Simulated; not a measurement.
Cr on the Al site in corundum (start: the Al site; 120-site cell, 2×2×2 Γ-centred sampling), O-rich (Δμ(Al) = -7.45 eV, Δμ(Cr) = -5.71 eV, bounded by CrO2 (P4_2/mnm); only phases computed here count, gases as isolated molecules at 0 K). All values below come from PBE, PAW (plane waves to 420 eV). In charge state 0 (moment 3.0 μB) the formation energy is 1.10 eV. The crystal has 4.57 × 10^22 Al sites per cm³.

**Question.** Estimate the concentration at 1100 K in the dilute limit, keeping these 0 K chemical potentials and leaving out vibrational entropy and degeneracy.

**Answer.** kT = 0.0948 eV; c = N exp(−E_f / kT) = 4.57 × 10^22 × exp(−11.6) ≈ 4 × 10^17 cm^-3. An error of 0.2 eV in E_f moves this by a factor of 8. This isn't the real solubility, which is far higher: Cr2O3 and Al2O3 form solid solutions. At 1100 K oxygen gas has a much lower chemical potential than at 0 K, which favours Cr2O3 over CrO2 as the bounding phase.
